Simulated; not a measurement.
**One structure in several materials: (110) film, 6 layers, bare, biaxial strain -3.0 %**

The numbers are results of PBE (plane waves to 420 eV, PAW), not measurements.

Model cells with vacuum, each cut from its own PBE crystal and relaxed in the symmetry of the start; in-plane lattice held, smallest surface cell. Spin was allowed only where a name says so.

Scalar-relativistic, no spin-orbit coupling.

```
material                                       gap (eV)
-------------------------------------------  ----------
ZnS (zinc blende)                            (withheld)
GaN (zinc blende, the less common polytype)        1.53
AlN (zinc blende, the less common polytype)        2.70
BP (zinc blende)                                   0.22
InP (zinc blende)                                  0.96
GaP (zinc blende)                                  0.94
InAs (zinc blende)                                 0.44
BN (zinc blende)                             (withheld)
GaAs (zinc blende)                                 0.74
```

### Question
Complete the blanks.

### Answer

- ZnS (zinc blende), gap (eV): 2.27
- BN (zinc blende), gap (eV): 2.51
